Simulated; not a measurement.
Sc on the 1x1 (100) surface of rock-salt TiC (cut with top plane C + Ti), one in a 3x3 cell, energies for each (84.5 Å²). Energies are against an atom of hcp Sc, without zero-point or thermal terms; each row is named by its start. No converged result for: 1 more start.

Host crystal: rock-salt TiC, a metal or without a clear band gap (PBE).

All values below come from PBE (plane waves to 420 eV, PAW).

Set-up: 73 atoms, 6.6 Å thick at the start under the adsorbate (thin: gaps and levels are the slab's own); mesh 4x4x1; 0.1 eV smearing; dipole correction on; 36 atoms held, the rest relaxed; each run with such symmetry as its start has; no spin, no spin-orbit, no U, no dispersion correction.

A negative adsorption energy means that the adsorbate is more stable on the surface than in its reference. Heights count from the host atoms within 0.3 Å of the top one.

```csv
starting site,E_ads (eV),height (Å),nearest host atom (Å),bonded to,Δ work function (eV),lateral drift (Å)
top C,0.99,2.07,C 1.97,C + 4 Ti,(withheld),0.0
hollow C-C-Ti-Ti,0.76,(withheld),C 2.20,2 C + 2 Ti,(withheld),0.0
```

### Question
Fill in the missing entries.

### Answer

- top C, Δ work function (eV): -1.42
- hollow C-C-Ti-Ti, height (Å): 1.83
- hollow C-C-Ti-Ti, Δ work function (eV): -1.61
